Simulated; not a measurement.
Take V$_{2}$N (space group P-31m, No. 162; a cell from a computed database, its experimental status unchecked) as the base.

```
V2N
1.0
    4.85008     0.00000     0.00000
   -2.42504     4.20029     0.00000
    0.00000     0.00000     4.49026
V N
6 3
Cartesian
  3.22232   0.00000   3.38073
  1.62776   0.00000   1.10953
 -1.61116   2.79061   3.38073
 -0.81388   1.40968   1.10953
  0.81388   1.40968   3.38073
  1.61116   2.79061   1.10953
  0.00000   0.00000   0.00000
  0.00000   2.80019   2.24513
  2.42504   1.40010   2.24513
```

Method: PBEsol (PAW, no spin-orbit coupling).

One change was made to it. Results:

The density falls by 1.20 g/cm³, from 6.31 g/cm³ to 5.11 g/cm³; the shortest interatomic distance grows by 0.084 Å to 2.054 Å.

**Question.** Name the change that was made.
(A) N → P
(B) V → Zr
(C) N → F

**Answer.** C, N → F. For comparison, the density in the other runs: N → P gives 4.99 g/cm³; V → Zr gives 6.99 g/cm³. The shortest distance is V–N in the base but V–V after N → F, where the shortest V–F distance is 2.162 Å.

Stability against distortions was not tested. As relaxed here, V2F, V2P and Zr2N are hypothetical phases, not in the database extracts checked. Seeded moments were not kept for N → F, the base and N → P. No Hubbard U is applied, and correlation can decide whether such a compound is a metal. All final runs are without spin polarisation. An odd electron count without spin: V2F, V2N, V2P and Zr2N.
